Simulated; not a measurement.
The reference is WGe in the rock salt structure (space group Fm-3m, No. 225; a = 5.1558 Å; a hypothetical phase, not in the database extracts checked).

The other end (x = 1) is PbW in the rock salt structure (space group Fm-3m, No. 225; a hypothetical phase, not in the database extracts checked): 22.83 Å³/atom, gap zero; this end may not be an ambient phase.

Calculations: PBE, without spin-orbit coupling.

Before the change:

The volume per atom is 17.13 Å³.

Perturbation: a fraction x = 0.25 of the Ge sites is given to Pb, ordered in a cell of 8 atoms (starting symmetry Cmmm) and fully relaxed.

Tabulated Pauling electronegativity and covalent radius: Ge 2.01, 1.20 Å; Pb 2.33, 1.46 Å.

Starting cell:

```
PbW4Ge3
1.0
    0.00000    -2.64754    -2.64754
   -5.29507     2.64754    -2.64754
    5.29507     2.64754    -2.64754
Pb Ge W
1 3 4
Direct
  0.00000   0.00000   0.00000
  0.50000   0.00000   0.50000
  0.50000   0.50000   0.00000
  0.00000   0.50000   0.50000
  0.00000   0.75000   0.25000
  0.50000   0.75000   0.75000
  0.50000   0.25000   0.25000
  0.00000   0.25000   0.75000
```

What happens to the mixing energy and volume per atom?

The mixing energy comes out as -0.21 eV/atom (to 0.01 eV only: unlike meshes or grids) (against an end that may be hypothetical); the volume per atom grows by 1.42 Å³ (17.13 Å³ → 18.55 Å³).

Each cell is one ordered arrangement of few atoms, which overstates ordering effects compared with a random alloy. Stability against distortions was not tested. The final runs are not spin-polarised. WGe and PbW have a high density of states at the Fermi level and may be magnetic at this level. Under x(Pb) = 0.25, 8 atoms, Cmmm the cell changed shape so far that it is another structure, while both ends were kept in rock salt. The mixing energy therefore includes the energy gained by this change of structure, and doesn't show that Ge and Pb mix favourably on the rock salt lattice.
